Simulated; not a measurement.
Base system: PbI2 in the CdI2 type structure (space group P-3m1, No. 164; a = 4.5599 Å, c = 7.0539 Å).

Now apply this change: cell and atoms relaxed at a pressure of 9 GPa.

All numbers come from Kohn–Sham DFT with the r2SCAN+rVV10 functional, run with PAW and 500 eV plane waves, no spin-orbit coupling.

Base, band edges from the VBM (valence, conduction): K -0.77, 4.54; H -0.15, 3.62; M -0.43, 3.18; L -0.76, 3.48; A 0.00, 2.58; Γ -0.80, 2.82 eV.

Question: Give the band edges at the high-symmetry points of the new zone, measured from its valence-band maximum.

Answer: 
```tsv
point	valence edge (eV)	conduction edge (eV)
Γ	-1.96	2.57
M	-1.14	1.91
K	-2.82	3.40
A	0.00	2.18
L	-2.21	1.28
H	-1.20	1.64
```

The gap is 1.28 eV, indirect, A → L.

With I and Pb present, leaving out spin-orbit coupling can change the band edges. Load acts through the strain it causes; cell and atoms are relaxed under it. No phonon test of stability was made. Competing high-pressure phases were not computed.
